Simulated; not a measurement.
**Response to strain in Cu**

The parent structure is Cu in the fcc (Cu type) structure (space group Fm-3m, No. 225; a = 3.577 Å; relaxed with 0.1 eV smearing). Axes: x, y, z lie along the cube axes.

Strains are applied to the cell and any free atomic positions relax; under biaxial strain the out-of-plane vector relaxes too.

Computed with an electronic-structure code, r2SCAN, PAW, cutoff 500 eV, scalar-relativistic without spin-orbit coupling.

Notes on the quantities. in-plane stress: mean in-plane stress (compression positive).

```json
[
 {"change": "base", "in-plane stress": "–", "shortest interatomic distance": "2.529 Å", "ratio −ε⊥/ε∥": "–"},
 {"change": "biaxial strain +0.50 %, plane normal [001], relaxed out of plane", "in-plane stress": "-0.7 GPa", "shortest interatomic distance": "2.526 Å", "ratio −ε⊥/ε∥": "–"},
 {"change": "biaxial strain +1.00 %, plane normal [001], relaxed out of plane", "in-plane stress": "-1.3 GPa", "shortest interatomic distance": "2.524 Å", "ratio −ε⊥/ε∥": "1.44"},
 {"change": "biaxial strain +1.50 %, plane normal [001], relaxed out of plane", "in-plane stress": "-1.8 GPa", "shortest interatomic distance": "2.521 Å", "ratio −ε⊥/ε∥": "1.46"},
 {"change": "biaxial strain +2.00 %, plane normal [001], relaxed out of plane", "in-plane stress": "?", "shortest interatomic distance": "?", "ratio −ε⊥/ε∥": "?"},
 {"change": "biaxial strain +2.50 %, plane normal [001], relaxed out of plane", "in-plane stress": "-2.6 GPa", "shortest interatomic distance": "2.515 Å", "ratio −ε⊥/ε∥": "1.48"},
 {"change": "biaxial strain +3.00 %, plane normal [001], relaxed out of plane", "in-plane stress": "-2.9 GPa", "shortest interatomic distance": "2.512 Å", "ratio −ε⊥/ε∥": "1.50"}
]
```

Task: Complete the table.

Result: 
- biaxial strain +2.00 %, plane normal [001], relaxed out of plane, in-plane stress: -2.2 GPa
- biaxial strain +2.00 %, plane normal [001], relaxed out of plane, shortest interatomic distance: 2.518 Å
- biaxial strain +2.00 %, plane normal [001], relaxed out of plane, ratio −ε⊥/ε∥: 1.47

No phonon test of stability was made. All final runs are without spin polarisation.
